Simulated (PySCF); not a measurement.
PySCF 2.14.0, BP86/def2-tzvp, df: Mo(O)(Cl)4 ([O]=[Mo]([Cl])([Cl])([Cl])[Cl]), 6 atoms. The geometry is a generated start, not checked to be a minimum at this level.

| Item | Result |
|---|---|
| task | energy and gradient |
| method | bp86 |
| basis | def2-tzvp |
| two-electron scheme | density fitting |
| mol.max_memory | 16000 MB |
| mf.init_guess | minao (default) |
| mf.DIIS | CDIIS (default) |
| mf.diis_space | 8 (default) |
| mf.conv_tol | 1e-09 (default) |
| mf.grids.level | 3 (default) |
| effective core potentials | those of the basis set, past Kr |
| basis functions | 219 |
| grid points | 112040 |

Machine: one whole node, Arm Neoverse V2, 96 cores on 1 socket, no SMT, 1 L3 cache group.

Wall times, medians of two to five repeats, each run alone on the node (launch to exit). Processes are pinned to neighbouring cores unless said otherwise. The times hold for this build (PyPI wheel: OpenMP (GNU), a bundled serial OpenBLAS 0.3.3 under its C layer, NumPy's threaded OpenBLAS held to generic ARMv8 kernels, libcint, Libxc). Scratch files lie in a memory file system.

Started as
```bash
OMP_NUM_THREADS=32 OPENBLAS_NUM_THREADS=1 python -u run.py
```
(32 threads, 1 BLAS thread, mf.grids.level = 3 (default)) it takes 12 s and 18 Fock builds (products with the orbital Hessian counted alike).

Problem. What happens to the run time with mf.grids.level = 5?

Solution. About 16 s (2 runs within 5 %): 1.3× as long. The grid goes from 112040 to 263040 points and the exchange-correlation step from 2.2 to 4.8 s. Fock builds (products with the orbital Hessian counted alike) go from 18 to 20; SCF cycles go from 16 to 18. Change in the result: energy 0.022 meV/atom, forces (largest component) 8.3 meV/Å.
